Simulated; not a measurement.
```
CELL_PARAMETERS angstrom
     -0.02898     9.17874     9.17874
      9.17981    -0.02975     9.17952
      9.17981     9.17952    -0.02975
ATOMIC_POSITIONS crystal
  Ga 0.00442 0.98735 0.00415
  Ga 0.00402 0.98755 0.33711
  Ga 0.00075 0.99952 0.66619
  Ga 0.98793 0.33697 0.00364
  Ga 0.00395 0.33781 0.33671
  Ga 0.00442 0.33748 0.65402
  Ga 0.00395 0.67004 0.00448
  Ga 0.01047 0.66275 0.32942
  Ga 0.00402 0.67044 0.65422
  Ga 0.33334 0.99980 0.00002
  Ga 0.33321 0.99961 0.33381
  Ga 0.33307 0.99960 0.66627
  Ga 0.33730 0.33750 0.00416
  Ga 0.32538 0.34114 0.32578
  Ga 0.33334 0.33335 0.66647
  Ga 0.32538 0.65911 0.00780
  Ga 0.32109 0.67060 0.33727
  Ga 0.33321 0.66715 0.66628
  Ga 0.66650 0.99965 0.00030
  Ga 0.66628 0.99964 0.33331
  Ga 0.66673 0.99973 0.66640
  Ga 0.65861 0.34090 0.00757
  Ga 0.67040 0.33743 0.32139
  Ga 0.66650 0.33364 0.66632
  Ga 0.67040 0.65473 0.00409
  Ga 0.66630 0.66674 0.33340
  Ga 0.66628 0.66664 0.66631
  Sb 0.08169 0.08126 0.08545
  Sb 0.08335 0.08373 0.41641
  Sb 0.08337 0.08355 0.75022
  Sb 0.08372 0.41855 0.08522
  As 0.08574 0.42057 0.41235
  Sb 0.08169 0.41878 0.74793
  As 0.08574 0.74569 0.08723
  As 0.08344 0.74808 0.41475
  Sb 0.08335 0.74975 0.75040
  Sb 0.41662 0.08551 0.08375
  Sb 0.41477 0.08733 0.41497
  Sb 0.41679 0.08331 0.74997
  As 0.41392 0.41923 0.08590
  Sb 0.41489 0.41890 0.41320
  Sb 0.41662 0.41709 0.75218
  Sb 0.41489 0.74653 0.08557
  Sb 0.41480 0.75003 0.41670
  Sb 0.41477 0.74831 0.75400
  Sb 0.75054 0.08490 0.08343
  Sb 0.75212 0.08342 0.41480
  Sb 0.75038 0.08339 0.75006
  As 0.74775 0.41681 0.08348
  Sb 0.75212 0.41685 0.41484
  Sb 0.75054 0.41677 0.75157
  Sb 0.75212 0.74817 0.08352
  Sb 0.75488 0.74846 0.41513
  Sb 0.75212 0.74813 0.75009
```

The mixing enthalpy is taken against the end members in the zinc blende type, relaxed in the same cell and mesh.

The numbers are results of PBE (plane waves to 420 eV, PAW), not measurements. Scalar-relativistic, without spin–orbit coupling; with elements this heavy it can move edges by tenths of an eV. Its k-point mesh 2×2×2 shifted by 0.5, 0.5, 0.5, Fermi–Dirac width 0.01 eV.

Problem. Give the composition and order of this alloy cell, and its volume, bond lengths, mixing enthalpy and gap.

Solution. A 54-atom cell of Ga(As,Sb) started in the zinc blende structure, site fractions As 0.185, Sb 0.815, short-range order +0.02 among the nearest mixed sites (0 is random, a negative value favours unlike neighbours), space group Cm at the end.
| Property | Value |
|---|---|
| volume per atom | 28.78 Å³ |
| Ga–Sb bonds (within 1.22 times the sum of covalent radii) | 2.678 Å on average, from 2.651 to 2.742 (88) |
| As–Ga bonds (within 1.22 times the sum of covalent radii) | 2.554 Å on average, from 2.526 to 2.601 (20) |
| mixing enthalpy per site of the mixed sublattice | 31 meV |
| departure of the mean lattice parameter from Vegard's line | under 0.15 %, inside the noise of the relaxations |
| PBE gap over the mesh and listed points off it | closed or nearly so |
